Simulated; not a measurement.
Consider this model of amorphous Si₃₀N₄₂Ca₃.

```
CELL_PARAMETERS angstrom
      9.62213    -0.08118    -0.03372
     -0.08118     9.40528     0.00891
     -0.03372     0.00891     9.47811
ATOMIC_POSITIONS crystal
  Si 0.53023 0.15080 0.82426
  Si 0.64632 0.03642 0.16452
  Si 0.12431 0.49813 0.27047
  Si 0.40947 0.96610 0.97863
  Si 0.72567 0.90078 0.89149
  Si 0.86201 0.06829 0.38211
  Si 0.33835 0.77010 0.48524
  Si 0.64671 0.85237 0.42843
  Si 0.26721 0.46263 0.54210
  Si 0.93287 0.98799 0.09995
  Si 0.22840 0.23933 0.76978
  Si 0.37943 0.99206 0.32413
  Si 0.13610 0.99722 0.56499
  Si 0.87079 0.88076 0.63327
  Si 0.75854 0.35773 0.79376
  Si 0.60613 0.34522 0.06766
  Si 0.33000 0.73514 0.12923
  Si 0.04003 0.23094 0.14929
  Si 0.34895 0.30378 0.26241
  Si 0.80340 0.60968 0.76164
  Si 0.39878 0.17896 0.53471
  Si 0.57585 0.62557 0.97817
  Si 0.60989 0.58638 0.25577
  Si 0.10240 0.75961 0.23765
  Si 0.95879 0.10651 0.81739
  Si 0.06664 0.66967 0.55477
  Si 0.29911 0.27612 0.01120
  Si 0.63485 0.26667 0.34014
  Si 0.71006 0.11850 0.60506
  Si 0.51282 0.55338 0.68469
  N  0.49612 0.67817 0.13798
  N  0.46041 0.57855 0.84769
  N  0.71278 0.71802 0.88047
  N  0.99465 0.82532 0.12187
  N  0.69627 0.69279 0.37230
  N  0.67811 0.21801 0.17193
  N  0.46227 0.19178 0.36412
  N  0.43133 0.35403 0.10693
  N  0.47176 0.88387 0.44561
  N  0.61954 0.29476 0.89426
  N  0.39678 0.60516 0.55419
  N  0.76763 0.21304 0.45649
  N  0.88199 0.47575 0.84873
  N  0.99321 0.39497 0.20755
  N  0.67806 0.51325 0.08750
  N  0.96524 0.97555 0.50688
  N  0.88547 0.93698 0.80502
  N  0.76009 0.96198 0.05364
  N  0.19656 0.35942 0.89475
  N  0.81957 0.19632 0.73315
  N  0.59940 0.43661 0.35374
  N  0.26764 0.06894 0.46615
  N  0.27165 0.82393 0.29396
  N  0.99293 0.13364 0.99259
  N  0.25910 0.42137 0.36474
  N  0.96591 0.09599 0.24615
  N  0.35857 0.13974 0.89138
  N  0.18618 0.61512 0.13933
  N  0.46588 0.99966 0.15445
  N  0.22122 0.21268 0.16340
  N  0.11254 0.10946 0.71328
  N  0.71259 0.98134 0.32201
  N  0.68069 0.49288 0.67059
  N  0.04803 0.64143 0.37130
  N  0.56106 0.97771 0.87294
  N  0.12416 0.51800 0.62135
  N  0.70769 0.92837 0.59018
  N  0.18683 0.81460 0.58096
  N  0.90490 0.70179 0.63556
  N  0.54121 0.15829 0.64300
  N  0.30192 0.82652 0.97779
  N  0.32451 0.31327 0.63026
  Ca 0.90709 0.58469 0.06387
  Ca 0.21343 0.60655 0.85768
  Ca 0.82397 0.49438 0.45275
```

Methods: PBE, scalar-relativistic without spin-orbit coupling; r2SCAN, scalar-relativistic without spin-orbit coupling; HSE06, scalar-relativistic without spin-orbit coupling. Neutral PBE cell: geometry relaxed on the zone centre alone, pressure and energy then taken on a 2×2×2 Γ-centred mesh; Fermi-Dirac width 0.02 eV; no spin polarisation. Exact exchange is cut at the faces of this 9 Å cell, which leaves hybrid gaps a finite-size error.

It comes from a melt-quench run on a machine-learned potential (CHGNet), relaxed afterwards by DFT. N atoms were pushed apart during the dynamics, to hinder bonds among them. The hot cell was widened where its pressure passed 15 GPa and brought back towards the set density. It is the lowest in DFT energy of 2 quenches. It is a model cell: composition and starting density were chosen by hand, and all elements were melted together. No dispersion term was used. The quench was far faster than any real one, so the model tends to hold more defects than a real film. Values belong to this one cell and scatter from quench to quench. The volume was held where the preparation left it and the shape relaxed.

Q: Give the pressure and the spacing of the highest filled and lowest empty levels.

A: 
| Item | Result |
|---|---|
| Pressure on a 2×2×2 Γ-centred mesh | 5.46 GPa |
| Largest force and stress component on that mesh (the relaxation ran on the zone centre alone) | 0.08 eV/Å and 5.6 GPa |
| Level gap on a 2×2×2 Γ-centred mesh (PBE) | 2.41 eV |
| Level gap at the zone centre (PBE) | 2.52 eV |
| Level gap at the zone centre (r2SCAN) | 2.97 eV |
| Level gap at the zone centre (HSE06) | 3.84 eV |
| Distance between the nearest levels spread over more than a fifth of the atoms or a third of the atoms of their main element (six at least) (PBE, zone centre) | 2.96 eV |

Q: At PBE and the zone centre, how localised are the states just below and above the Fermi level (participation number: the atoms over which a state spreads)?

A: The highest filled state is spread over 4.9 atoms' worth, largest on N35, with weights by element (charge in smoothed Voronoi cells) N 0.88, Si 0.11, Ca 0.02. The lowest empty state is spread over 15.0 atoms' worth, largest on Si30, with weights by element (charge in smoothed Voronoi cells) Si 0.52, N 0.46, Ca 0.02.

At PBE the levels at the filled edge of the gap are localised (band-tail or defect states), and the nearest spread-out levels lie 3.0 eV apart at the zone centre.

Bonds are counted up to Si-Si 2.60 Å, Si-N 2.16 Å, Si-Ca 3.16 Å, N-N 1.70 Å, N-Ca 2.96 Å, Ca-Ca 3.87 Å. Two cations that share two anions don't count as bonded, nor two that share one unless they lie closer than Si-Si 2.38 Å, Si-Ca 3.07 Å, Ca-Ca 3.77 Å.

Added carriers, by the program with PBE, scalar-relativistic without spin-orbit coupling on the zone centre alone. Charged cells keep the cell fixed and stand in a uniform background, with no image correction, at a width of 0.01 eV; where the count is odd the moment is locked at 1 μB, unless the neutral cell bore moments. Each starts from the undistorted neutral geometry alone. PBE's self-interaction favours spread-out carriers, so it can miss traps that a hybrid finds.

Q: What happens at PBE when the cell takes an extra electron and the atoms relax?

A: Relaxation lowers the charged cell by 0.64 eV. The largest moves are N53 0.46 Å, N41 0.24 Å, Si30 0.22 Å, Si7 0.21 Å. The level that holds the added charge spreads over 6.1 atoms' worth, most on Si7 (weight 0.37): a partly localised carrier. Bonds broken: Si7-N53. Made neutral again at that geometry, the cell lies +0.97 eV from the neutral start.

Q: What happens at PBE when the cell takes a hole and the atoms relax?

A: Relaxation lowers the charged cell by 0.26 eV. The largest moves are N51 0.15 Å, Ca75 0.15 Å, N37 0.09 Å, N35 0.09 Å. The level that was emptied spreads over 4.5 atoms' worth, most on N35 (weight 0.40): a localised (trapped) carrier, which neighbours of that atom can share. No bond crosses its cut-off with a change of over 0.15 Å (metal-metal contacts aside). Made neutral again at that geometry, the cell lies +0.49 eV from the neutral start.
